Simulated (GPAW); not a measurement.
A user runs GPAW on KCrF3 (Pm-3m, 5 atoms in the cell) and asks whether the run is sound. The aim is a self-consistent single point with DFT PBEsol, plane waves, GPAW PAW datasets PBEsol (made by gpaw-setup).

Cell that was meant: a = 4.1547 Å, b = 4.1547 Å, c = 4.1547 Å, α = 90.00°, β = 90.00°, γ = 90.00°.

Part of the input:

```python
            nbands=-13,
            convergence={'forces': 0.001},
            symmetry={'symmorphic': False, 'tolerance': 0.0005},
            charge=-1,
            maxiter=150)

atoms.calc = calc
```

Output (repeated stretches shortened):

```
Input parameters:
  charge: -1
  convergence: {forces: 0.001}
  kpts: [5 5 5]
  maxiter: 150
  mode: {ecut: 900.0000000000001,
   [... lines left out ...]
   4 F      0.000000    0.000000    2.077329    ( 0.0000,  0.0000,  0.0000)

Unit cell:
           periodic     x           y           z      points  spacing
  1. axis:    yes    4.154658    0.000000    0.000000    30     0.1385
  2. axis:    yes    0.000000    4.154658    0.000000    30     0.1385
  3. axis:    yes    0.000000    0.000000    4.154658    30     0.1385

  Lengths:   4.154658   4.154658   4.154658
  Angles:   90.000000  90.000000  90.000000

Effective grid spacing dv^(1/3) = 0.1385
     iter     time        total  log10-change:         magmom
                         energy   eigst   dens  force
iter:   1 --:--:--   -22.982497                          +2.9959
iter:   2 --:--:--   -22.986222   -1.42  -1.40           +3.5319
iter:   3 --:--:--   -22.412736   -1.60  -1.44           +4.2398
iter:   4 --:--:--   -22.510614   -1.79  -1.63           +4.6890
iter:   5 --:--:--   -22.673392   -2.26  -1.80           +4.6043
iter:   6 --:--:--   -22.447585   -1.95  -1.96           +4.5850
iter:   7 --:--:--   -22.448957   -3.51  -2.71           +4.5813
   [... lines left out ...]
iter:  11 --:--:--   -22.447019c  -4.80  -3.21           +4.6292
iter:  12 --:--:--   -22.447230c  -5.52  -3.53           +4.6191
iter:  13 --:--:--   -22.447237c  -6.24  -3.56           +4.6090
iter:  14 --:--:--   -22.447078c  -5.45  -3.61           +4.6102
iter:  15 --:--:--   -22.447112c  -6.77  -4.14c          +4.6089
iter:  16 --:--:--   -22.447063c  -6.34  -4.53c          +4.6176
iter:  17 --:--:--   -22.447117c  -6.67  -4.55c          +4.6126
iter:  18 --:--:--   -22.447124c  -7.57c -4.63c          +4.6121
iter:  19 --:--:--   -22.447126c  -7.74c -4.56c -21.79c   +4.6120
Converged after 19 iterations.

Dipole moment: (-0.000000, -0.000000, -0.000000) |e|*Ang

Total magnetic moment: (0.000000, 0.000000, 4.611971)
Local magnetic moments:
   0 K  ( 0.000000,  0.000000,  0.008727)
   1 Cr ( 0.000000,  0.000000,  3.827184)
   2 F  ( 0.000000,  0.000000,  0.041179)
   3 F  ( 0.000000,  0.000000,  0.041179)
   4 F  ( 0.000000,  0.000000,  0.041179)

Energy contributions relative to reference atoms: (reference = -53031.589105)

Kinetic:        +74.803084
Potential:      -55.341722
External:        +0.000000
XC:             -41.308580
Entropy (-ST):   -0.002732
Local:           -0.598542
SIC:             +0.000000
--------------------------
Free energy:    -22.448492
Extrapolated:   -22.447126

Spin contamination: 0.006598 electrons
   [... lines left out ...]
Fermi level: 8.08968
No gap
   [... lines left out ...]
  0 K     0.00000    0.00000    0.00000
  1 Cr    0.00000    0.00000    0.00000
  2 F    -0.00000    0.00000    0.00000
  3 F    -0.00000    0.00000   -0.00000
  4 F    -0.00000   -0.00000    0.00000

Stress tensor:
    -0.179762     0.000000     0.000000
     0.000000    -0.179762     0.000000
     0.000000     0.000000    -0.179762
Stress (GPa, Voigt): [-28.8011 -28.8011 -28.8011   0.       0.       0.    ]
```

Can these results be used? Check the input.

The run is not sound. The fault is an unintended net charge. A charged periodic cell changes the electron count and is neutralised by a uniform background, so energy, forces and pressure belong to another system. To fix it, remove the charge. The run converged in 19 iterations without an error; against the sound input the size of the net moment goes from 0.80 to 0.92 μB/atom.

The sound input it was made from differs as follows (other fixes are possible):
```diff
-            charge=-1,
```

With that input, the run converged in 18 iterations: free energy E − TS (from the program's reference atoms) -29.5855 eV; Fermi level (on the code's own zero) 5.74 eV; size of the cell's spin moment 4.00 μB; site moments (μB, in the program's spheres or projections) K 0.00, Cr 3.52, F 0.02, F 0.02, F 0.02 (DFT PBEsol, plane waves, GPAW PAW datasets PBEsol (made by gpaw-setup)).

On the sound input: the starting cell comes from a database of computed structures (which also holds hypothetical and non-ambient phases and stackings), without a prior relaxation at this level. Its lattice was rescaled by a random factor within 2.5 % of one. With one magnetic atom in the cell only a parallel order is possible.
